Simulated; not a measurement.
**A computed series for BeSe: response to strain**

Base system: BeSe in the zinc blende structure (space group F-43m, No. 216; a = 5.162 Å). Axes: x, y, z lie along the cube axes.

Strains are applied to the cell and any free atomic positions relax; under biaxial strain the out-of-plane vector relaxes too; under stress the whole cell relaxes.

Calculations: r2SCAN (PAW; 500 eV plane waves; no SOC).

Notes on the quantities. pressure: mean of the normal stresses, compression positive; energy relative to the base: free energy F.

| case | pressure | energy relative to the base | band gap | gap character |
|---|---|---|---|---|
| base | 0.01 GPa | 0 meV/atom | 3.12 eV | indirect, Γ → X |
| biaxial strain −1.86 %, plane normal [110], relaxed out of plane | 2.41 GPa | +7.1 meV/atom | 2.87 eV | indirect, Γ → X |
| isotropic strain −4.88 % | 15.97 GPa | +106 meV/atom | 2.76 eV | indirect, Γ → X |
| isotropic strain −1.56 % | 4.13 GPa | +9.8 meV/atom | 3.02 eV | indirect, Γ → X |
| isotropic strain +4.89 % | -8.65 GPa | +80 meV/atom | 3.38 eV | indirect, Γ → X |
| uniaxial strain ε_zz = −0.55 % | 0.45 GPa | +0.2 meV/atom | 3.07 eV | indirect, Γ → M |
| uniaxial stress, 1 GPa compression along x | – | +0.5 meV/atom | 3.01 eV | indirect, Γ → M |
| tensor shear ε_yz = +1.03 % | 0.03 GPa | +1.6 meV/atom | 3.03 eV | indirect, Γ → X |
| tensor shear ε_yz = −1.26 % | 0.04 GPa | +2.4 meV/atom | 3.00 eV | indirect, Γ → X |
| tensor shear ε_yz = −0.77 % | 0.02 GPa | +0.9 meV/atom | 3.06 eV | indirect, Γ → X |

Beyond what the load breaks, stability against distortions was not tested. Labels are those of the standard path for the cell's own space group.
